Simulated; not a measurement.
Worked example: self-consistent single point of KCl (I4mm, 2 atoms in the cell) in the unnamed code.

Method of the run: PBE (plane waves, PAW; the unnamed code).

The change in words: lattice scaled by 0.98; kpoints.mp_grid.grid: 7 7 7 → 13 13 13. Reference geometry:
```yaml
crystal:
  lattice:
    - [0.00000, 3.13557, 3.13557]
    - [3.13557, 0.00000, 3.13557]
    - [3.13557, 3.13557, 0.00000]
  atoms:
    - { symbol: K, position: [0.00797, 0.00797, 0.99203] }
    - { symbol: Cl, position: [0.50000, 0.50000, 0.50000] }
```

Reference input (self-consistent single point, DFT, PBE, plane waves, default PAW files): basis.ecutwfc = 420 eV; kpoints.mp_grid.grid = 7 7 7; hamiltonian.xc = pbe; hamiltonian.pseudopotentials = {kind: paw} (the program's default PAW files); scf.occupations.method = fermi_dirac; scf.occupations.width = 0.02 eV. This run's input differs from it in these lines:

Unnamed-code input:
```diff
@@ -3,5 +3,5 @@
   lattice:
-    - [0.000000, 3.135565, 3.135565]
-    - [3.135565, 0.000000, 3.135565]
-    - [3.135565, 3.135565, 0.000000]
+    - [0.000000, 3.072854, 3.072854]
+    - [3.072854, 0.000000, 3.072854]
+    - [3.072854, 3.072854, 0.000000]
   atoms:
@@ -13,3 +13,3 @@
   mp_grid:
-    grid: [7, 7, 7]
+    grid: [13, 13, 13]
 hamiltonian:
```

The program printed (abridged):

```
SCF iter   1: F=—  HF=-2621.177332 eV  |F-HF|=—  |Δ(HF+E_count)|=         —  Δρ=2.13e-4  dr2=1.14e-5  ethr=1.77e-3  ⟨swp⟩=6.4  Hψ=15718  notcnv=0
all-band conjugate gradients solve this SCF's bands
preconditioner: auto → none
SCF iter   2: F=—  HF=-2621.177098 eV  |F-HF|=—  |Δ(HF+E_count)|=   2.34e-4  Δρ=2.60e-4  dr2=6.24e-5  ethr=7.15e-8  ⟨swp⟩=3.3  Hψ=6995  notcnv=0
SCF iter   3: F=—  HF=-2621.177082 eV  |F-HF|=—  |Δ(HF+E_count)|=   1.57e-5  Δρ=1.32e-4  dr2=1.53e-5  ethr=7.15e-8  ⟨swp⟩=2.0  Hψ=3724  notcnv=0
SCF iter   4: F=—  HF=-2621.177081 eV  |F-HF|=—  |Δ(HF+E_count)|=   1.38e-6  Δρ=7.20e-5  dr2=4.03e-6  ethr=7.15e-8  ⟨swp⟩=2.0  Hψ=3724  notcnv=0
SCF iter   5: F=—  HF=-2621.177080 eV  |F-HF|=—  |Δ(HF+E_count)|=   1.07e-6  Δρ=3.63e-5  dr2=1.00e-6  ethr=2.52e-8  ⟨swp⟩=2.0  Hψ=2822  notcnv=0
SCF iter   6: F=—  HF=-2621.177079 eV  |F-HF|=—  |Δ(HF+E_count)|=   2.76e-7  Δρ=1.74e-5  dr2=2.26e-7  ethr=6.25e-9  ⟨swp⟩=2.0  Hψ=2803  notcnv=0
SCF iter   7: F=-2621.177079 eV  HF=-2621.177079 eV  |F-HF|=2.30e-8  |Δ(HF+E_count)|=   6.95e-8  Δρ=6.23e-6  dr2=2.86e-8  ethr=6.25e-10  ⟨swp⟩=2.8  Hψ=7967  notcnv=0
SCF 1 converged in 7 iterations: F = -2621.177079 eV  dr2 = 2.86e-8
Free energy (F): -2621.177079 eV
Internal energy: -2621.177079 eV  (E = F + TS)
E sigma→0 (E₀):  -2621.177079 eV
Fermi energy:    4.101786 eV
--- Forces (eV/Å), atoms counted from 1 ---
  atom   1  K      0.00000000     0.00000000    -0.08977474
  atom   2  Cl     0.00000000     0.00000000     0.08977810
--- Stress (GPa, compression-positive) ---
        2.405287       0.000000       0.000000
        0.000000       2.405287       0.000000
        0.000000       0.000000       2.491438
  P = ⅓ Tr σ = 2.4340 GPa (24.340 kbar)
  The stress holds the Pulay correction. Without it, at fixed plane waves, as pw.x and ABINIT print it: P = 2.4324 GPa
```

The run converged in 7 iterations. Against the reference run the free energy rises by 18.9 meV/atom, the pressure goes from 0.98 to 2.43 GPa, the largest force goes from 0.070 to 0.090 eV/Å and the gap on the mesh goes from 5.226 to 5.446 eV.

The starting cell has typed, rounded lattice constants, without a prior relaxation at this level. Its lattice was rescaled by up to half a per cent. One atom was moved a little off its site on purpose. For this run, on top of that: lattice scaled by 0.98. The unnamed code's pressure includes its estimate of the finite-basis (Pulay) stress.
